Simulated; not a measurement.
Base system: MgS in the rock salt structure (space group Fm-3m, No. 225; a = 5.182 Å).

Perturbation: O takes the place of S on all its sites; the structure is relaxed again.

Levels (PAW): PBEsol (420 eV, without spin-orbit coupling); r2SCAN (500 eV, no spin-orbit coupling).

The geometry is relaxed with PBEsol.

| Quantity | Value |
|---|---|
| PBEsol lowest conduction level above the VBM at special points | Γ 4.62 eV; L 7.74 eV; X 8.95 eV; U 9.94 eV |
| PBEsol width of the top valence band | 1.79 eV |
| PBEsol pressure | -0.1 kbar |
| PBEsol electron mass | 0.34 mₑ (at Γ) |

With r2SCAN at the same geometry, the lowest conduction level above the VBM at special points changes from Γ 4.62 eV; L 7.74 eV; X 8.95 eV; U 9.94 eV to Γ 5.61 eV; L 8.82 eV; X 10.04 eV; U 11.07 eV; the width of the top valence band is nearly the same (1.79 eV against 1.77 eV); the pressure decreases by 11.36 kbar, from -0.1 kbar to -11.4 kbar; the electron mass becomes 0.31 mₑ (at Γ) (PBEsol: 0.34 mₑ (at Γ)).

Single points use the geometry relaxed with PBEsol. Their cutoffs differ, which shifts pressures a little. The levels and masses belong to the bands next to the band gap. Effective masses come from finite differences of ±0.01 Å⁻¹. No phonon test of stability was made.
